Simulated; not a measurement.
Surface energy of the (102) surface of tetragonal WSi2 in its 1x1 cell (cut with top plane Si, bottom plane Si), outermost plane spacing 0.42 Å in the ideal cut, worked from total energies, which count from the potentials' own zero.

All values below come from PBE (plane waves to 420 eV, PAW).

Slab: 27 atoms, Si18W9, 10.8 Å thick at the start; k 12x4x1, smearing 0.1 eV, dipole-corrected; all atoms relaxed; symmetry of the start imposed; no spin, no spin-orbit, no U.

```json
[
 {"quantity": "slab, Si18W9", "value": "-104907.6286 eV"},
 {"quantity": "bulk cell, Si2W, on the slab's in-plane mesh", "value": "-11657.4599 eV"},
 {"quantity": "area of one face", "value": "32.869 Å²"}
]
```

What surface energy follows, as the mean over the slab's two faces?

the slab holds N = 9 bulk cells, so E(slab) − N·E(bulk) = 9.510 eV. Divided by 2A = 65.74 Å² this is 144.7 meV/Å², and with 1 eV/Å² = 16.02 J/m², γ = 2.32 J/m².
